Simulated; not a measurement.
For polar orthorhombic HfO2 (space group Pca2_1, the ferroelectric phase), PBEsol (PAW) gives:

```
Item                        Result
------------------  --------------
volume per atom      11.02 Å³/atom
formation enthalpy  -3.545 eV/atom
```

Task: What does r²SCAN (PAW) give for the same quantities?

Result: 
- equilibrium volume per atom: 11.13 Å³/atom (grows by 1.0 %)
- formation enthalpy: -3.782 eV/atom (moves by -0.237 eV/atom)

Changes are worked out from the printed values.

Unless a cell is named, each level is at its own relaxed cell (PBEsol 11.02, r²SCAN 11.13 Å³/atom).

Levels without +SOC leave out spin–orbit coupling, which shifts energies and cells of such heavy elements.

The program's density-functional and Hartree–Fock values are scalar-relativistic unless marked +SOC, with PAW data made under PBE.
